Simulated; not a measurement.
# A computed series for Tl3VSe4: pressure series

Start from Tl₃VSe₄ (space group I-43m, No. 217; a cell from a computed database, its experimental status unchecked).

```
Tl3VSe4
1.0
   -3.91303     3.91303     3.91303
    3.91303    -3.91303     3.91303
    3.91303     3.91303    -3.91303
V Tl Se
1 3 4
Direct
  0.00000   0.00000   0.00000
  0.50000   0.50000   0.00000
  0.00000   0.50000   0.50000
  0.50000   0.00000   0.50000
  0.66329   0.66329   0.66329
  0.33671   0.00000   0.00000
  0.00000   0.00000   0.33671
  0.00000   0.33671   0.00000
```

Cell and atoms are relaxed at each pressure.

The values are results of r2SCAN (PAW; 500 eV plane waves; no spin-orbit coupling), earlier PAW set, not measurements.

Two rows of this table had their results exchanged by mistake.

```json
[
 {"pressure": "pressure −2 GPa", "volume per atom (Å³)": "33.35", "shortest distance (Å)": "2.291", "band gap": "1.79 eV"},
 {"pressure": "pressure −1 GPa", "volume per atom (Å³)": "21.53", "shortest distance (Å)": "2.249", "band gap": "0.76 eV"},
 {"pressure": "pressure 1.8 GPa", "volume per atom (Å³)": "28.11", "shortest distance (Å)": "2.276", "band gap": "1.72 eV"},
 {"pressure": "pressure 4.2 GPa", "volume per atom (Å³)": "26.40", "shortest distance (Å)": "2.270", "band gap": "1.56 eV"},
 {"pressure": "pressure 9 GPa", "volume per atom (Å³)": "24.12", "shortest distance (Å)": "2.260", "band gap": "1.26 eV"},
 {"pressure": "pressure 18 GPa", "volume per atom (Å³)": "31.36", "shortest distance (Å)": "2.286", "band gap": "1.81 eV"},
 {"pressure": "pressure 30 GPa", "volume per atom (Å³)": "19.39", "shortest distance (Å)": "2.245", "band gap": "0.10 eV"},
 {"pressure": "pressure 45 GPa", "volume per atom (Å³)": "17.50", "shortest distance (Å)": "2.268", "band gap": "zero"},
 {"pressure": "pressure 60 GPa", "volume per atom (Å³)": "16.10", "shortest distance (Å)": "2.320", "band gap": "zero"}
]
```

Which two?

The rows for pressure −1 GPa and pressure 18 GPa: the volume has to fall steadily with pressure, so 31.36 Å³ belongs to pressure −1 GPa and 21.53 Å³ to pressure 18 GPa.

The mesh was chosen for an insulator and is coarse for the gapless case. Spin-orbit coupling, missing from the scalar runs, can matter with Tl. Load acts through the strain it causes; cell and atoms are relaxed under it. Whether these cells are dynamically stable was not tested. Competing high-pressure phases were not computed. Starting moments died away, wholly or in part, for the base; another magnetic solution may exist. All final runs are without spin polarisation. Where its gap has closed under pressure, Tl3VSe4 may be magnetic at this level. A zero or small gap of Tl3VSe4 under pressure 30 GPa and Tl3VSe4 under pressure 45 GPa can be the functional's error rather than a property of the material.
